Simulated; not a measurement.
Start of a relaxation of a bare Mo wire along [110], 47 atoms a period:

```xyz
47
Lattice="24.5000 0.0000 0.0000 0.0000 24.0000 0.0000 0.0000 0.0000 4.4689" Properties=species:S:1:pos:R:3 pbc="T T T"
Mo     5.5466    10.4200     0.0000
Mo     5.5466    12.0000     2.2345
Mo     5.5466    13.5800     0.0000
Mo     7.7811     7.2600     2.2345
Mo     7.7811     8.8400     0.0000
Mo     7.7811    10.4200     2.2345
Mo     7.7811    12.0000     0.0000
Mo     7.7811    13.5800     2.2345
Mo     7.7811    15.1600     0.0000
Mo     7.7811    16.7400     2.2345
Mo    10.0155     5.6800     2.2345
Mo    10.0155     7.2600     0.0000
Mo    10.0155     8.8400     2.2345
Mo    10.0155    10.4200     0.0000
Mo    10.0155    12.0000     2.2345
Mo    10.0155    13.5800     0.0000
Mo    10.0155    15.1600     2.2345
Mo    10.0155    16.7400     0.0000
Mo    10.0155    18.3200     2.2345
Mo    12.2500     5.6800     0.0000
Mo    12.2500     7.2600     2.2345
Mo    12.2500     8.8400     0.0000
Mo    12.2500    10.4200     2.2345
Mo    12.2500    12.0000     0.0000
Mo    12.2500    13.5800     2.2345
Mo    12.2500    15.1600     0.0000
Mo    12.2500    16.7400     2.2345
Mo    12.2500    18.3200     0.0000
Mo    14.4845     5.6800     2.2345
Mo    14.4845     7.2600     4.4689
Mo    14.4845     8.8400     2.2345
Mo    14.4845    10.4200     4.4689
Mo    14.4845    12.0000     2.2345
Mo    14.4845    13.5800     4.4689
Mo    14.4845    15.1600     2.2345
Mo    14.4845    16.7400     4.4689
Mo    14.4845    18.3200     2.2345
Mo    16.7189     7.2600     2.2345
Mo    16.7189     8.8400     4.4689
Mo    16.7189    10.4200     2.2345
Mo    16.7189    12.0000     4.4689
Mo    16.7189    13.5800     2.2345
Mo    16.7189    15.1600     4.4689
Mo    16.7189    16.7400     2.2345
Mo    18.9534    10.4200     4.4689
Mo    18.9534    12.0000     2.2345
Mo    18.9534    13.5800     4.4689
```

Computed with PBE (plane waves to 420 eV, PAW). Mesh 1×1×14. No spin polarisation, so a magnetic state wasn't tested. Periodic along z alone, with about 11 Å of vacuum beside it. An idealised model, cut from the bulk lattice. Values not marked SOC lack spin–orbit coupling. Fermi–Dirac width 0.05 eV. Atoms and the period are free.

Problem. What does it relax into, and how much energy is released?

Solution. The free energy falls by 4.903 eV a period.

```xyz
47
Lattice="24.5000 0.0000 0.0000 0.0000 24.0000 0.0000 0.0000 0.0000 4.3858" Properties=species:S:1:pos:R:3 pbc="T T T"
Mo     5.7080    10.5074     0.0000
Mo     5.6445    12.0000     2.1929
Mo     5.7080    13.4926     0.0000
Mo     7.9844     7.3850     2.1929
Mo     7.8537     8.8780     0.0000
Mo     7.6969    10.4019     2.1929
Mo     7.7299    12.0000     0.0000
Mo     7.6969    13.5981     2.1929
Mo     7.8537    15.1220     0.0000
Mo     7.9844    16.6150     2.1929
Mo    10.0058     5.8763     2.1929
Mo    10.0212     7.2079     0.0000
Mo    10.0094     8.8581     2.1929
Mo     9.9978    10.4221     0.0000
Mo     9.9818    12.0000     2.1929
Mo     9.9978    13.5779     0.0000
Mo    10.0094    15.1419     2.1929
Mo    10.0212    16.7921     0.0000
Mo    10.0058    18.1237     2.1929
Mo    12.2500     5.8497     0.0000
Mo    12.2500     7.2143     2.1929
Mo    12.2500     8.8682     0.0000
Mo    12.2500    10.4339     2.1929
Mo    12.2500    12.0000     0.0000
Mo    12.2500    13.5661     2.1929
Mo    12.2500    15.1318     0.0000
Mo    12.2500    16.7857     2.1929
Mo    12.2500    18.1503     0.0000
Mo    14.4942     5.8763     2.1929
Mo    14.4788     7.2079     4.3858
Mo    14.4906     8.8581     2.1929
Mo    14.5022    10.4221     4.3858
Mo    14.5182    12.0000     2.1929
Mo    14.5022    13.5779     4.3858
Mo    14.4906    15.1419     2.1929
Mo    14.4788    16.7921     4.3858
Mo    14.4942    18.1237     2.1929
Mo    16.5156     7.3850     2.1929
Mo    16.6463     8.8780     4.3858
Mo    16.8031    10.4019     2.1929
Mo    16.7701    12.0000     4.3858
Mo    16.8031    13.5981     2.1929
Mo    16.6463    15.1220     4.3858
Mo    16.5156    16.6150     2.1929
Mo    18.7920    10.5074     4.3858
Mo    18.8555    12.0000     2.1929
Mo    18.7920    13.4926     4.3858
```
